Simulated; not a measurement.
# Au, response to strain

The reference is Au in the fcc (Cu type) structure (space group Fm-3m, No. 225; relaxed with 0.1 eV smearing).

```yaml
crystal:
  lattice:
    - [0.00000, 2.07897, 2.07897]
    - [2.07897, 0.00000, 2.07897]
    - [2.07897, 2.07897, 0.00000]
  atoms:
    - { symbol: Au, position: [0.00000, 0.00000, 0.00000] }
```

Cartesian axes are those of the cell as printed.

Strains are applied to the cell and any free atomic positions relax; under biaxial strain the out-of-plane vector relaxes too; under stress the whole cell relaxes.

Calculations: plane-wave PAW DFT at the PBE level (unnamed code 420 eV), no SOC, earlier PAW set.

Notes on the quantities. pressure: mean of the normal stresses, compression positive; energy relative to the base: free energy F.

```tsv
change	pressure	shortest interatomic distance	space group	energy relative to the base
base	0.0 GPa	2.940 Å	Fm-3m (No. 225)	0 meV/atom
biaxial strain +2.67 %, plane normal [001], relaxed out of plane	-0.6 GPa	2.913 Å	I4/mmm (No. 139)	___
biaxial strain −0.76 %, plane normal [110], relaxed out of plane	0.4 GPa	2.918 Å	Immm (No. 71)	+0.6 meV/atom
biaxial strain +2.61 %, plane normal [111], relaxed out of plane	-1.5 GPa	2.897 Å	R-3m (No. 166)	+6.9 meV/atom
isotropic strain −1.51 %	7.3 GPa	2.896 Å	Fm-3m (No. 225)	+17 meV/atom
isotropic strain +4.17 %	-11.8 GPa	3.063 Å	Fm-3m (No. 225)	+100 meV/atom
uniaxial strain ε_xx = +1.12 %	-1.5 GPa	2.940 Å	I4/mmm (No. 139)	+1.0 meV/atom
uniaxial strain ε_xx = +5.99 %	___	2.940 Å	I4/mmm (No. 139)	+27 meV/atom
uniaxial strain ε_zz = +0.20 %	-0.3 GPa	2.940 Å	I4/mmm (No. 139)	0.0 meV/atom
uniaxial stress, 0.5 GPa compression along x	–	2.923 Å	I4/mmm (No. 139)	+0.7 meV/atom
```

Problem. Some entries are withheld; estimate them.

Solution. 
- biaxial strain +2.67 %, plane normal [001], relaxed out of plane, energy relative to the base: +3.0 meV/atom
- uniaxial strain ε_xx = +5.99 %, pressure: -6.7 GPa

Beyond what the load breaks, stability against distortions was not tested.
